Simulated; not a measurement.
Start from Mg in the hcp (Mg type) structure (space group P6_3/mmc, No. 194; a = 3.1751 Å, c = 5.1628 Å; relaxed with 0.1 eV smearing). Axes: x lies along a and z along c of the hexagonal cell.

Method: PBEsol (PAW, no spin-orbit coupling).

Strains are applied to the cell and any free atomic positions relax; under biaxial strain the out-of-plane vector relaxes too.

One change was made to it. Results:

```csv
quantity,base,after
shortest interatomic distance,3.166 Å,3.143 Å
"pressure (mean of the normal stresses, compression positive)",0.0 GPa,0.6 GPa
```

**Question.** What was done to the base?
(A) biaxial strain +3.00 %, plane normal [001], relaxed out of plane
(B) biaxial strain −1.00 %, plane normal [001], relaxed out of plane
(C) biaxial strain −2.00 %, plane normal [001], relaxed out of plane

**Answer.** B, biaxial strain −1.00 %, plane normal [001], relaxed out of plane. For comparison, the pressure in the other runs: biaxial strain −2.00 %, plane normal [001], relaxed out of plane gives 1.2 GPa; biaxial strain +3.00 %, plane normal [001], relaxed out of plane gives -1.3 GPa.

Stability against distortions was not tested.
